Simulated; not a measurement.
The starting structures come from a database of crystals and need not be the phases stable at ambient conditions.

The first run of each system starts from parallel moments on all its atoms from V to Ni; any other order comes from its own run or couplings.

## Mn$_{3}$Rh: ordering temperature by several functionals

```
Mn3Rh
1.0
    3.60559     0.00000     0.00000
    0.00000     3.60559     0.00000
    0.00000     0.00000     3.60559
Mn Rh
3 1
Direct
  0.00000   0.50000   0.50000
  0.50000   0.00000   0.50000
  0.50000   0.50000   0.00000
  0.00000   0.00000   0.00000
```

All levels run on one cell, taken as given; the pressures of the states tabled below differ: LDA -9, PBE 12, PBEsol 1 GPa.

All runs by the program (plane waves, PAW, no spin-orbit coupling). Each level starts from the same collinear signs and may move once to an order that its couplings favour. T is the Tyablikov value of a classical Heisenberg model on couplings at constrained moments; it is listed only where the order reached is stable and of the measured type (ferro-, ferri- or compensated antiferromagnetic; the pattern itself was not checked), and not for crystals whose measured order is non-collinear or of long period.

```tsv
level	largest site moment (μB, in a sphere of 0.41 times the shortest bond)	state reached	T (K)	rough cost of the first couplings against PBE (one kind of shared host)
LDA	2.11	ferrimagnetic, metal	not comparable	within a factor of 2
PBE	[?]	ferrimagnetic, metal	not comparable	1
PBEsol	2.37	ferrimagnetic, metal	not comparable	within a factor of 2
```

Task: Some entries are withheld; supply them.

Result: 
- PBE, largest site moment (μB, in a sphere of 0.41 times the shortest bond): 2.45

Task: What is the measured Néel temperature, and why is no computed one set against it?

Result: Measured: 850 K (measured; Eduardo Mendive-Tapia, Julie B. Staunton, Physical review. B./Physical review. B (2019), arXiv:1812.08653). The measured order is non-collinear (triangular), which collinear runs cannot hold. At all three levels the couplings show the collinear ferrimagnetic state to be unstable against turning its moments, so it is not the ground state and no computed temperature is set against the measured one.

The program is a first-principles code.
